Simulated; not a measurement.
Base system: MoS₂ in the 2H-MoS2 type structure (space group P6_3/mmc, No. 194; a = 3.173 Å, c = 12.437 Å; layered, stacked along the Cartesian z axis).

Level of theory: r2SCAN+rVV10 (PAW, without spin-orbit coupling), earlier PAW set.

Base values:

| Quantity | Result |
|---|---|
| Density | 4.90 g/cm³ |
| Smallest direct gap | 1.74 eV |

One thing is altered: a hydrostatic pressure of 2.1 GPa.

Task: Predict the new density.

Result: The density rises by 0.204 g/cm³ to 5.11 g/cm³.

Task: Estimate the effect on the smallest direct gap.

Result: The smallest direct gap goes up by 0.04 eV to 1.78 eV.

Task: What does the calculation give for the mean deformation potential ΔEg/Δln V of the fundamental gap, which is indirect (from Γ to a point between K and Γ), after the change?

Result: The mean deformation potential ΔEg/Δln V of the indirect gap comes out as +4.0 eV: unlike the direct gap, it narrows under pressure, from 1.01 eV to 0.85 eV.

Load acts through the strain it causes; cell and atoms are relaxed under it. Whether these cells are dynamically stable was not tested.
